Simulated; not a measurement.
# PtSe2: energy against strain

PtSe2 (1T layered, P-3m1, 18.701 Å³/atom at rest, c along z) under a strain ε along c (axis z), the other axes held. PBEsol-D3(BJ) in a plane-wave DFT program (PAW, default set), 420 eV, 18×18×13 Γ-centred mesh, Fermi-Dirac smearing 0.10 eV; ions are relaxed within the symmetry of each cell.

Here s stands for strain and y for E less E0.

| strain (%) | E less E0 (meV/atom) |
|---|---|
| -3.00 | ? |
| -1.50 | 1.15 |
| -1.00 | 0.48 |
| -0.50 | 0.10 |
| 0.00 | 0.00 |
| 0.50 | 0.16 |
| 1.00 | 0.57 |
| 1.50 | 1.21 |

**Question.** Using a parabola, estimate the missing y at s = -3.00 from the other rows, showing the fit.

**Answer.** Least squares gives y = 0.000 + 0.0300·s + 0.5248·s². Residuals (row less fit): 0.014, -0.015, -0.016, 0.000, 0.014, 0.015, -0.016; standard error 0.018 (degrees of freedom: 4). Twice the quadratic coefficient over the volume, 2 × 0.5248 meV × 10⁴ × 0.1602 / 18.701 Å³, is the elastic constant C33 = 90 ± 1.4 GPa. At the withheld row, y = 0.000 + 0.0300 × (-3.0) + 0.5248 × (-3.0)² = 4.633 meV/atom. The calculation gives 5.09 meV/atom, 0.457 meV/atom above the prediction (9.0 % of the range of y in the table). The row lies outside the fitted rows, so this is an extrapolation. From the scatter of the fitted rows alone, a prediction at this place has a standard error of 0.070 meV/atom, so the miss is 6.5 times that.

One order more, fitted to all 13 runs of the series, follows each within 0.01, so the miss is the next term of a smooth law. This level leaves no gap over 0.05 eV at strain -3.00, -1.50, -1.00, -0.50, 0.00, 0.50, 1.00, 1.50, where the mesh may be coarse. Rows are the converged runs of the series near zero and its far end; series whose fitted rows scatter by over a few per cent of the range, as at a crossing or softening among them, aren't shown in this form. Most that stay on the fit to the last digits aren't either.
